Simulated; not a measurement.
A structure of Y-slab on GaS (a run towards one local minimum of the spacing) (with S of the lower layer towards Y of the upper; layers strained to one cell) off equilibrium:

```xyz
8
Lattice="3.5913 0.0000 0.0000 -1.7957 3.1102 0.0000 0.0000 0.0000 33.9700" Properties=species:S:1:pos:R:3 pbc="T T T"
S      1.7957     1.0367     9.0000
Ga     0.0000     2.0735    10.0900
Ga     0.0000     2.0735    12.5500
S      1.7957     1.0367    13.6400
Y      0.0000     2.0735    16.5400
Y      0.0000     0.0000    19.3500
Y      0.0000     2.0735    22.1600
Y      0.0000     0.0000    24.9700
```

Level of theory: PBE (plane waves to 420 eV, PAW). Scalar-relativistic, without spin–orbit coupling. Its k-point mesh 15×15×1, Fermi–Dirac width 0.05 eV. A dipole correction is on.

What forces act on the atoms (eV/Å, in the order given)?


```tsv
atom	Fx	Fy	Fz
S1	0.000	0.000	-0.098
Ga2	0.000	0.000	0.053
Ga3	0.000	0.000	-0.669
S4	0.000	0.000	1.120
Y5	0.000	0.000	-0.341
Y6	0.000	0.000	-0.293
Y7	0.000	0.000	0.238
Y8	0.000	0.000	-0.009
```
